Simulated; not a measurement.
We look at the energy change from cell B to cell A (H taken out, in a slab cell with one atom a plane). Reaction: cell B → cell A + 1/2 H2 (gas). A negative value means that the right-hand side lies lower.

Cell A: a layer of C (graphite, P6₃/mmc), 50 atoms, hexagonal cell of 12.32 Å (131.6 Å²), symmetry Cmm2 within 0.02 Å, 3.0 Å thick under 15 Å of vacuum, in-plane vectors held at the crystal's; planes from bottom to top: C44N4 | Mg | O, its two faces unlike (dipole correction applied); 2 C missing from the crystal's sites; added, foreign or displaced atoms, above the top plane and within the planes: MgN4O bound through N to 2 C at 1.35–1.36 Å; spin state with PBE: net moment 1.1 μB a cell, k-point mesh 2×2×1.
```yaml
crystal:
  lattice:
    - [12.32495, 0.00000, 0.00000]
    - [-6.16248, 10.67372, 0.00000]
    - [0.00000, 0.00000, 17.81983]
  atoms:
    - { symbol: C, position: [0.06714, 0.13522, 0.44745] }
    - { symbol: C, position: [0.13614, 0.07138, 0.44742] }
    - { symbol: C, position: [0.06425, 0.33288, 0.44540] }
    - { symbol: C, position: [0.13303, 0.26910, 0.44796] }
    - { symbol: C, position: [0.06497, 0.53396, 0.44091] }
    - { symbol: C, position: [0.13012, 0.46661, 0.44397] }
    - { symbol: C, position: [0.06737, 0.73529, 0.44089] }
    - { symbol: C, position: [0.13169, 0.66740, 0.44095] }
    - { symbol: C, position: [0.06949, 0.93725, 0.44499] }
    - { symbol: C, position: [0.13456, 0.86965, 0.44336] }
    - { symbol: C, position: [0.27063, 0.14178, 0.44918] }
    - { symbol: C, position: [0.33470, 0.07136, 0.44748] }
    - { symbol: C, position: [0.26727, 0.34189, 0.45217] }
    - { symbol: C, position: [0.33818, 0.27688, 0.45252] }
    - { symbol: C, position: [0.26179, 0.53154, 0.44903] }
    - { symbol: N, position: [0.32564, 0.46943, 0.45531] }
    - { symbol: C, position: [0.26418, 0.73475, 0.44403] }
    - { symbol: C, position: [0.33093, 0.66980, 0.44904] }
    - { symbol: C, position: [0.26723, 0.93723, 0.44510] }
    - { symbol: C, position: [0.33206, 0.86847, 0.44552] }
    - { symbol: C, position: [0.46755, 0.13520, 0.44752] }
    - { symbol: C, position: [0.53259, 0.06614, 0.44748] }
    - { symbol: C, position: [0.47409, 0.34189, 0.45213] }
    - { symbol: C, position: [0.53552, 0.26909, 0.44796] }
    - { symbol: N, position: [0.54326, 0.46944, 0.45514] }
    - { symbol: N, position: [0.45689, 0.73191, 0.45526] }
    - { symbol: C, position: [0.46462, 0.93225, 0.44800] }
    - { symbol: C, position: [0.52605, 0.85944, 0.45209] }
    - { symbol: C, position: [0.66544, 0.12998, 0.44732] }
    - { symbol: C, position: [0.72952, 0.05957, 0.44896] }
    - { symbol: C, position: [0.66808, 0.33287, 0.44537] }
    - { symbol: C, position: [0.73291, 0.26411, 0.44492] }
    - { symbol: C, position: [0.66919, 0.53153, 0.44878] }
    - { symbol: C, position: [0.73595, 0.46659, 0.44382] }
    - { symbol: N, position: [0.67448, 0.73191, 0.45493] }
    - { symbol: C, position: [0.73834, 0.66981, 0.44873] }
    - { symbol: C, position: [0.66197, 0.92447, 0.45229] }
    - { symbol: C, position: [0.73288, 0.85948, 0.45189] }
    - { symbol: C, position: [0.86402, 0.12997, 0.44725] }
    - { symbol: C, position: [0.93302, 0.06614, 0.44737] }
    - { symbol: C, position: [0.86558, 0.33169, 0.44321] }
    - { symbol: C, position: [0.93067, 0.26411, 0.44490] }
    - { symbol: C, position: [0.86845, 0.53394, 0.44081] }
    - { symbol: C, position: [0.93277, 0.46605, 0.44080] }
    - { symbol: C, position: [0.87004, 0.73475, 0.44384] }
    - { symbol: C, position: [0.93518, 0.66739, 0.44086] }
    - { symbol: C, position: [0.86712, 0.93225, 0.44782] }
    - { symbol: C, position: [0.93590, 0.86847, 0.44534] }
    - { symbol: Mg, position: [0.50019, 0.60073, 0.50077] }
    - { symbol: O, position: [0.50083, 0.60104, 0.60896] }
```

Cell B: a layer of C (graphite, P6₃/mmc), 51 atoms, hexagonal cell of 12.32 Å (131.6 Å²), symmetry P1 within 0.02 Å, 3.7 Å thick under 15 Å of vacuum, in-plane vectors held at the crystal's; planes from bottom to top: C44N4 | Mg | O | H, its two faces unlike (dipole correction applied); 2 C missing from the crystal's sites; added, foreign or displaced atoms, above the top plane and within the planes: MgHN4O bound through N to 2 C at 1.35–1.36 Å; spin state with PBE: no moments, k-point mesh 2×2×1.
```
CELL_PARAMETERS angstrom
     12.32495     0.00000     0.00000
     -6.16248    10.67372     0.00000
      0.00000     0.00000    18.38311
ATOMIC_POSITIONS crystal
  C  0.06828 0.13463 0.43237
  C  0.13729 0.07082 0.43223
  C  0.06541 0.33227 0.43037
  C  0.13420 0.26852 0.43279
  C  0.06614 0.53332 0.42603
  C  0.13128 0.46596 0.42892
  C  0.06852 0.73468 0.42595
  C  0.13289 0.66681 0.42601
  C  0.07063 0.93667 0.42993
  C  0.13572 0.86909 0.42829
  C  0.27182 0.14128 0.43381
  C  0.33588 0.07082 0.43222
  C  0.26848 0.34139 0.43667
  C  0.33934 0.27634 0.43694
  C  0.26308 0.53083 0.43367
  N  0.32689 0.46884 0.43953
  C  0.26540 0.73415 0.42897
  C  0.33229 0.66925 0.43381
  C  0.26840 0.93667 0.42995
  C  0.33320 0.86787 0.43042
  C  0.46870 0.13463 0.43232
  C  0.53372 0.06551 0.43241
  C  0.47526 0.34139 0.43656
  C  0.53667 0.26852 0.43269
  N  0.54430 0.46885 0.43933
  N  0.45811 0.73124 0.44008
  C  0.46576 0.93162 0.43292
  C  0.52716 0.85876 0.43703
  C  0.66655 0.12934 0.43235
  C  0.73063 0.05890 0.43407
  C  0.66921 0.33227 0.43026
  C  0.73403 0.26348 0.42997
  C  0.67010 0.53083 0.43348
  C  0.73704 0.46597 0.42879
  N  0.67550 0.73124 0.44002
  C  0.73932 0.66925 0.43368
  C  0.66308 0.92381 0.43737
  C  0.73396 0.85877 0.43700
  C  0.86514 0.12934 0.43237
  C  0.93414 0.06551 0.43243
  C  0.86670 0.33105 0.42835
  C  0.93179 0.26348 0.43001
  C  0.86955 0.53332 0.42596
  C  0.93391 0.46547 0.42599
  C  0.87112 0.73416 0.42888
  C  0.93629 0.66682 0.42595
  C  0.86822 0.93162 0.43289
  C  0.93702 0.86787 0.43037
  Mg 0.50095 0.59947 0.48630
  O  0.49200 0.58388 0.58650
  H  0.52401 0.64159 0.62662
```

Reference: an isolated H2 molecule (singlet) in a box of 11 × 11 × 13 Å.

All numbers come from an electronic-structure code, plane waves with PAW, the program's default PAW set, cutoff 420 eV, 500 eV for r2SCAN. The structures are at rest with PBE+D3(BJ), within the held lattices; other levels are single points on them. Neutral cells; Fermi-Dirac smearing of at most 0.05 eV in the solids, energies taken to zero width. The lattices are those relaxed with PBE+D3(BJ), so at other levels the solids can be strained, which adds to the spread. Larger cells are relaxed from a start prepared with the learned potential CHGNet till forces fall under 0.03 eV/Å, which some starts already meet. A dispersion term (D3(BJ), or D4 for r2SCAN) was computed beside these levels and is taken off wherever the name lacks it. The PAW files were made for PBE and serve at the other functionals too. Space groups of crystals are read within 0.01 Å. Static lattices, no vibrational contributions. The structures are the rest points that the relaxations reached, not proven lowest. No search over spin orders was made beyond those shown. Values are for these cell sizes.

Q: Estimate the value that r2SCAN returns for this input.

A: 2.92 eV, for cell B → cell A + 1/2 H2 (gas).

Q: How does the value move with the functional?

A: 
| Level | value (eV) | less r2SCAN |
|---|---|---|
| PBE | 3.05 | 0.13 |
| PBE+D3(BJ) | 3.07 | 0.15 |
| r2SCAN+D4 | 2.94 | 0.02 |

The levels shown span 0.15 eV, from r2SCAN (2.92) to PBE+D3(BJ) (3.07).
